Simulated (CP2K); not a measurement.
# Short convergence ladders for the (110) slab of BP (cut from a parent of space group no. 216; 8 atoms in the cell)

```xyz
8
Lattice="4.5627 0.0000 0.0000 0.0000 3.2263 0.0000 0.0000 0.0000 18.8394" Properties=species:S:1:pos:R:3 pbc="T T T"
B      0.0000     2.4197     8.6131
B      2.2814     0.8066     7.0000
B      0.0000     2.4197    11.8394
B      2.2814     0.8066    10.2263
P      1.1407     2.4197     7.0000
P      3.4220     0.8066     8.6131
P      1.1407     2.4197    10.2263
P      3.4220     0.8066    11.8394
```

Base method: CP2K with PBE, GPW, DZVP-MOLOPT-PBE-GTH basis, GTH-PBE potentials (POTENTIAL_UZH).

Base settings: CUTOFF = 400 Ry; REL_CUTOFF = 60 Ry; SMEAR/METHOD = FERMI_DIRAC; ELECTRONIC_TEMPERATURE = 580.23 K; KPOINTS/SCHEME = MONKHORST-PACK 3 3 1; XC_FUNCTIONAL = PBE; B/BASIS_SET = DZVP-MOLOPT-PBE-GTH-q3; B/POTENTIAL = GTH-PBE-q3; P/BASIS_SET = DZVP-MOLOPT-PBE-GTH-q5; P/POTENTIAL = GTH-PBE-q5.

Core times come from one kind of shared machine, to one figure; runs under 30 s give none.

**The vacuum**

The mesh stays at the base's, so the ladder's end is converged at best in this setting alone.

Only quantities that move along the ladder and can be compared are tabulated; forces are left out, as grid noise moves with the cell.

```csv
vacuum between outermost atoms (Å),free energy less the last step's (meV/atom),core time / last (rough)
3.0,-30.57,0.4
4.0,7.02,–
5.0,1.42,–
6.0,-0.07,–
7.0,-0.09,0.4
8.0,-0.03,–
10.0,0.00,–
12.0,0.01,0.5
14.0,0.00,0.8
17.0,0.00,0.6
20.0,0.01,0.5
25.0,0.01,0.7
30.0,0.00,1
```

Smallest vacuum between outermost atoms (Å) that holds the free energy within 1 meV/atom of the last step, with all finer ones: 6.0; the step before is off by 1.4 meV/atom.

**The cutoff of the density grid**

The mesh stays at the base's, so the ladder's end is converged at best in this setting alone.

Only quantities that move along the ladder and can be compared are tabulated.

| CUTOFF | largest difference of a force vector from the last step's (eV/Å) | core time / last (rough) |
|---|---|---|
| 200 Ry | 0.014 | 0.4 |
| 240 Ry | 0.001 | – |
| 280 Ry | 0.000 | 0.4 |
| 340 Ry | 0.001 | 0.7 |
| 400 Ry | 0.001 | 0.9 |
| 480 Ry | 0.001 | 0.9 |
| 600 Ry | 0.000 | 1 |
| 800 Ry | 0.000 | 1 |

Coarsest CUTOFF that holds the forces within 0.005 eV/Å of the last step, with all finer ones: 240 Ry; the step before is off by 0.014 eV/Å.

On the base run: the starting cell has typed, rounded lattice constants, without a prior relaxation at this level. The slab is cut from that crystal, and its faces are unrelaxed. Its lattice was rescaled by up to half a per cent. Spin polarisation is off, though cut faces can carry moments; the slab shows no gap. Values carry the incompleteness of an atom-centred basis. In the base run, forces exceed 1 eV/Å. Without a gap this mesh is coarse (it stands for a supercell whose shortest in-plane vector is 10 Å).

Left out of this page: 1 run of the series outside the window shown, repeating another row's setting, or not comparable.
